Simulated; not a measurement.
# A constructed model of the (0001) surface of hcp Co, ferromagnetic, a pseudomorphic layer of Rh in the host's stacking (bottom of the slab: a bare face, its two planes held)

Computed with PBE (plane waves to 420 eV, PAW).

Slab: 7 atoms, 12.5 Å thick at the start with caps and adatoms (thin: gaps and levels are the slab's own); k 17x17x1, smearing 0.1 eV, dipole-corrected; 2 atoms held, the rest relaxed; start symmetry kept, larger cells not searched; spin-polarised, ending with about 10.5 μB a cell; orders that need a larger cell were not tried, no spin-orbit, no U. In PBE it is, or lies within 0.01 eV a 1x1 cell of, the lowest of the 2 structures of its composition computed so far; subsurface sites and larger cells were not tried.

* **work function of the top face**: 5.19 eV
* **energy released by relaxation**: 0.15 eV
* **magnetic moment of the cell**: 10.48 μB
* **cost**: around 5 core-minutes (rough)
